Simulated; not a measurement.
CsCaBr$_{3}$ (Pm-3m), PBEsol, rigid bands run with an electronic-structure code: N_c = 4.56e18 cm⁻³ at 300 K and an electron conductivity mass of 0.341 mₑ.

Q: For 1e16 electrons per cm³ at 300 K, place the Fermi level, estimate the Seebeck coefficient of a parabolic band with constant τ, and give mobility and conductivity for τ = 5 fs.

A: The level lies k_BT ln(N_c/n) = 0.158 eV below the conduction-band minimum. S ≈ −(k_B/e)[ln(N_c/n) + 5/2] = -743 μV/K, against -747 μV/K from the full bands (mean over directions). μ = eτ/m = 25.8 cm²/(V·s) and σ = neμ = 0.0413 S/cm. τ is assumed, not computed.

Band transport and this doping are assumed; polarons and phonon drag are left out. Spin-orbit coupling is left out.

Computed structure, not matched to a measured one here, so possibly hypothetical: CsCaBr3 (Pm-3m).
